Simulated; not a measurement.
CaF2-ML on SnS2 (SnS2 octahedral (1T); facing atoms over hollows or bridges; CaF2-ML a predicted or substrate-bound sheet, here free; layers strained to one cell), space group P3m1.

The geometry comes from a PBE+D3(BJ) relaxation.

```yaml
crystal:
  lattice:
    - [3.66429, 0.00000, 0.00000]
    - [-1.83214, 3.17337, 0.00000]
    - [0.00000, 0.00000, 25.96000]
  atoms:
    - { symbol: S, position: [0.66667, 0.33333, 0.35606] }
    - { symbol: Sn, position: [0.00000, 0.00000, 0.41321] }
    - { symbol: S, position: [0.33333, 0.66667, 0.47020] }
    - { symbol: F, position: [0.66667, 0.33333, 0.57189] }
    - { symbol: Ca, position: [0.00000, 0.00000, 0.60708] }
    - { symbol: F, position: [0.33333, 0.66667, 0.64282] }
```

Method: HSE06 (plane waves to 420 eV, PAW). Spin–orbit coupling is left out. Its k-point mesh 9×9×1, Fermi–Dirac width 0.01 eV. HSE06 ran on meshes of its own (9×9×1); its edges and gaps are taken over the mesh and over extra points off it, mostly where PBE has its edges. A dipole correction is on.

**Question.** List the levels next to the gap at (0.000, 0.111, 0.000) of this 1×1 cell's own zone, from the top of the valence band (the table ends after a fixed count of bands, which can cut a degenerate set).

**Answer.** 
| band | E − E_v (eV) |
|---|---|
| v4 | -0.916 |
| v3 | -0.864 |
| v2 | -0.614 |
| v1 | 0.000 |
| c1 | 3.811 |
| c2 | 5.422 |
| c3 | 6.331 |
| c4 | 6.685 |
